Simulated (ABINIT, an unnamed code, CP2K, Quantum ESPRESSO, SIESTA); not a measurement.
# Code comparison for KAuF3 (Pm-3m, 5 atoms in the cell)

Self-consistent single point.

```
CELL_PARAMETERS angstrom
      4.48440     0.00000     0.00000
      0.00000     4.48440     0.00000
      0.00000     0.00000     4.48440
ATOMIC_POSITIONS crystal
  K  0.50000 0.50000 0.50000
  Au 0.00000 0.00000 0.00000
  F  0.50000 0.00000 0.00000
  F  0.00000 0.50000 0.00000
  F  0.00000 0.00000 0.50000
```

Shared settings, as the unnamed code writes them: kpoints.mp_grid.grid = 5 5 5; scf.occupations.method = fermi_dirac; scf.occupations.width = 0.0073 Ry. Potentials and cutoffs stand in the table.

| code | model | pressure (GPa) | cutoff |
|---|---|---|---|
| ABINIT | PBEsol, PAW (JTH v2.0 PBE PAW, files made for PBE) | -3.68 | 26 Ha |
| unnamed code | PBEsol, PAW files made with PBE | -3.68 | 30.9 Ry |
| CP2K | PBEsol, GPW, DZVP-MOLOPT-SR-GTH basis, GTH-PBE potentials (GTH_POTENTIALS) | -1.45 | grid 550 Ry |
| Quantum ESPRESSO | PBEsol, SSSP 1.1.2 efficiency (PBE) pseudopotentials | -3.46 | 60 Ry |
| SIESTA | GGA PBEsol, numerical atomic orbitals DZP, PseudoDojo PBEsol standard norm-conserving potentials (rewritten from UPF to PSML) | -4.17 | grid 400 Ry |

All runs are without spin polarisation. The cell has an odd number of electrons (Au(II), d9), and no magnetic state was tried. On the unnamed code's run: spin-orbit coupling is off.

The spread over the programs that give each value: pressure within 2.72 GPa.

CP2K and SIESTA use small atom-centred bases, whose incompleteness enters pressures, forces and empty levels differently from a plane-wave cutoff. The unnamed code's pressure is given at a fixed set of plane waves, as the other plane-wave codes print theirs; with its correction for the finite basis it is -3.41 GPa (the shift of 0.26 GPa shows how far the cutoff is from converged). In the pressure, CP2K (by 2.22) lies more than 1 GPa from the median of the plane-wave programs.

The starting cell comes from a database of computed structures (which also holds hypothetical and non-ambient phases and stackings), without a prior relaxation at this level.

Left out of this page: GPAW, Elk and FLEUR (not drawn, or without a comparable value).

Keys are those of the unnamed code.
